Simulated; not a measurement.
Given:

```xyz
2
Lattice="2.9656 0.0000 0.0000 -1.4828 2.5683 0.0000 1.4828 0.8561 2.4214" Properties=species:S:1:pos:R:3 pbc="T T T"
Mg     0.0000     0.0000     0.0000
O      2.9656     1.7122     1.2107
```

Space group of this cell: Fm-3m, rock salt. The cell is taken as given; by r2SCAN its mean pressure is 1.3 GPa.

All values below come from r2SCAN (plane waves, PAW).

The current runs along the normal of the first two printed vectors; no spin-orbit coupling. Scaled by the factor s: all lengths (ions clamped). Meshes 14×14×14 and 12×12 across the current in all rows.

```
s     mean pressure (GPa)  slowest mid-gap decay constant κ (1/Å)
----  -------------------  --------------------------------------
0.98                 13.0                                       ?
1.00                  1.3                                   0.362
1.02                 -7.8                                   0.338
```

Take the slope of the slowest mid-gap decay constant κ against ln s from the two given rows, extrapolate to s = 0.98, and say what the run there gives.

Slope = (0.338 − 0.362) / ln 1.02 = -1.21 1/Å. The line gives 0.362 + (-1.21) × ln 0.98 = 0.386 1/Å. The run gives 0.388 1/Å, on the line within the rounding of the table's values.
